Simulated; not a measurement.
Consider this model of amorphous alumina (Al₄₈O₇₂).

```
Al2O3
1.0
   10.80323    -0.25864     0.02245
   -0.25864    11.15347     0.18241
    0.02245     0.18241    11.25806
Al O
48 72
Cartesian
  8.10454   5.84679   8.93421
  5.82140   4.09483   8.73998
  9.75409   3.36707   5.16140
  4.58269   2.99734   4.01398
  1.94334  11.20719  10.69923
  4.70987   9.40066  11.04711
  8.42868   6.78798   0.98674
  2.74119   2.02899   1.91621
  0.63017   0.11729   3.30655
  5.60472   0.96848   9.88129
  0.57348   1.78774   0.33451
  2.55815   7.11920   7.73668
  0.54786   6.16307   9.31222
  9.47259   8.04721   3.52413
  5.72347   7.37855   7.49399
  1.52051   4.28298   6.74447
  9.12853   3.67400   7.64686
  1.60180   8.64024   4.93582
  4.17009   2.52980   7.20467
  1.60805   4.86793   1.06270
  8.90013   1.12184   3.11555
  8.28806   6.28791   5.95585
  7.73074   0.99554   5.90252
  4.61428   5.38135   5.87768
  7.84002   9.98413  10.43240
  4.81541  10.28431   6.35782
  7.02243  10.31237   7.89514
  1.98603   4.51568   4.03464
  8.33682   1.24753   0.41569
  5.64933  11.04525   3.92011
  0.94151   8.69237  10.47043
  4.52190   4.15047   0.55500
  2.95315   0.51560   5.01053
  6.08998   5.61834   2.89027
  3.16429   7.25426  11.21906
  0.90499   7.33461   2.50195
  5.94300   2.25894   1.52796
  7.06821   9.48351   1.78971
  4.23782   8.49298   2.81903
  9.79998  10.09217   1.14418
  9.52700   8.30854   8.21982
 10.12722  10.76618   6.28067
  8.41856   3.98773   2.46312
  6.76280   8.04845   4.50564
  6.15133   6.54365  10.64584
  1.06412   2.01717   8.18534
  1.58717  10.13932   7.52927
  9.80997   4.28678  10.90806
  5.09339   2.31676   8.79297
  4.07364  10.68182   4.71701
  8.60092   8.73733   0.60479
  5.60330   9.13291   7.63443
 10.36983   9.51753   2.82271
  2.82168   5.05140   5.53660
  8.19440  -0.10572   1.84577
  0.86946   0.65975   7.08883
  0.02572   3.36532   7.68991
  4.13583   6.71935   7.09073
  1.33770   5.78885   7.72561
  1.19631  10.39967   5.06694
  0.49729  10.13220  11.38907
  2.10978   8.47245   6.68915
  5.25498   4.60695   4.39204
  5.33264   7.21385   3.55362
  1.45452   7.44886   0.68757
  8.15784   9.19573   8.87563
  3.97116  10.97124  10.52831
 10.55784   7.55025   9.48184
  6.94548   0.00109   9.22447
  6.22544   0.46441   6.69286
  2.12734   0.75109   0.80723
  6.13404   9.56140   5.14661
  1.38238   5.56219   2.69891
  7.97790   6.67385  10.47552
  5.00387   4.14846   7.14146
  3.95559   2.10180   5.46503
  5.47660   4.76720  10.39523
  7.44122   0.84218   4.19486
  9.76922   2.55758  11.10357
  6.36658   9.66161  11.41413
  5.27692   1.60138   3.06653
  2.60464   8.25102   3.49633
  9.42220   2.93360   3.52399
  6.54058   6.49798   1.21389
  3.10094   3.46408   3.13278
  6.44371   6.64741   5.96639
  1.42636   3.13568   1.17982
  2.48317   2.97020   7.60056
  0.28906   7.69568   4.23385
  8.70977   6.86683   7.60154
  9.88164   6.97500   2.10646
  7.59364   4.05134   8.50083
  6.56870   1.65674  11.23560
  8.91593   4.82702   0.97697
  7.73573   5.25137   3.47385
  3.26516   5.38335   0.59194
  6.32665   6.25975   8.69957
  0.71422   3.86365   5.14108
 10.10893   0.41799   4.46168
  8.69312   2.41681   6.31895
  5.70943   4.09636   1.88596
  8.55922   7.73975   5.06346
 10.57167   9.24103   7.18038
  9.19924   4.79070   6.13029
  9.70901   4.93751   9.18869
  3.14300  10.98031   6.98194
  9.21047   0.10102  10.79946
  0.65300   5.24857  10.85796
  7.71246   8.40105   2.99307
  2.17142   1.07906   3.42069
  5.43606   9.87023   2.57133
  2.23466   7.22509   9.56186
  3.78117   8.41551   1.08584
  8.42039  10.85879   6.84541
 10.51795   0.73844   1.83516
  1.79399   9.90834   9.32595
  7.79753   2.37742   1.85021
  1.22716   1.51542   9.85466
  4.18348   2.44980   0.79210
  4.75218   7.69183  10.31026
```

Methods: PBE, scalar-relativistic without spin-orbit coupling; r2SCAN, scalar-relativistic without spin-orbit coupling; HSE06, scalar-relativistic without spin-orbit coupling. Neutral PBE cell, which sets geometry, pressure and energy: sampling: a 2×2×2 Γ-centred mesh; Fermi-Dirac width 0.02 eV; no spin polarisation. Exact exchange is cut at the faces of this 11 Å cell, which leaves hybrid gaps a finite-size error.

The cell was made by melting and quenching with the CHGNet potential and then relaxed with DFT. O atoms were pushed apart under 1.9 Å during the dynamics, to hinder bonds among them. The hot cell started wider than the set density and was brought back towards it in steps. It is the lowest in DFT energy of 4 quenches. It is a model cell: composition and starting density were chosen by hand, and all elements were melted together. No dispersion term was used. Cooling ran many orders faster than in experiment, which tends to leave more defects and strain. Values belong to this one cell and scatter from quench to quench. Volume and shape were free in the relaxation.

**Question.** Give the pressure, the energy against reference phases and the spacing of the highest filled and lowest empty levels.

**Answer.** 
```yaml
Pressure on a 2×2×2 Γ-centred mesh: 0.02 GPa
Largest force and stress component on that mesh (the relaxation ran on the zone centre alone): 0.01 eV/Å and 0.0 GPa
Energy relative to corundum (lowest mix at this level among the phases computed, not always the ambient ones): 0.148 eV/atom
Level gap on a 2×2×2 Γ-centred mesh (PBE): 3.35 eV
Level gap at the zone centre (PBE): 3.34 eV
Level gap at the zone centre (r2SCAN): 3.93 eV
Level gap at the zone centre (HSE06): 5.02 eV
Distance between the nearest levels spread over more than a fifth of the atoms or a third of the atoms of their main element (six at least) (PBE, zone centre): 3.86 eV
```

**Question.** At PBE and the zone centre, how localised are the states just below and above the Fermi level (participation number: the atoms over which a state spreads)?

**Answer.** The highest filled state is spread over 3.8 atoms' worth, largest on O71, with weights by element (charge in smoothed Voronoi cells) O 0.95, Al 0.05. The lowest empty state is spread over 107.2 atoms' worth, largest on Al6, with weights by element (charge in smoothed Voronoi cells) O 0.60, Al 0.40.

At PBE the levels at the filled edge of the gap are localised (band-tail or defect states), and the nearest spread-out levels lie 3.9 eV apart at the zone centre.

Bonds are counted up to Al-Al 2.66 Å, Al-O 2.36 Å, O-O 1.58 Å. Two cations that share two anions don't count as bonded, nor two that share one unless they lie closer than Al-Al 2.59 Å.

Added carriers, by PBE, scalar-relativistic without spin-orbit coupling run with an electronic-structure code on the zone centre alone. Charged cells keep the cell fixed and stand in a uniform background, with no image correction, at a width of 0.01 eV; where the count is odd the moment is locked at 1 μB, unless the neutral cell bore moments. Each starts from the undistorted neutral geometry alone. PBE's self-interaction favours spread-out carriers, so it can miss traps that a hybrid finds.

**Question.** What happens at PBE when the cell takes an extra electron and the atoms relax?

**Answer.** Relaxation lowers the charged cell by 0.01 eV. The largest moves are Al6 0.01 Å, Al23 0.01 Å, Al31 0.01 Å, O59 0.01 Å. The level that holds the added charge spreads over 106.3 atoms' worth, most on Al6 (weight 0.02): a carrier spread over the cell. No bond crosses its cut-off with a change of over 0.15 Å (metal-metal contacts aside). Made neutral again at that geometry, the cell lies +0.01 eV from the neutral start.

**Question.** What happens at PBE when the cell takes a hole and the atoms relax?

**Answer.** Relaxation lowers the charged cell by 0.15 eV. The largest moves are O115 0.12 Å, O71 0.10 Å, Al5 0.07 Å, O61 0.07 Å. The level that was emptied spreads over 9.0 atoms' worth, most on O71 (weight 0.27): a partly localised carrier. No bond crosses its cut-off with a change of over 0.15 Å (metal-metal contacts aside). Made neutral again at that geometry, the cell lies +0.26 eV from the neutral start.
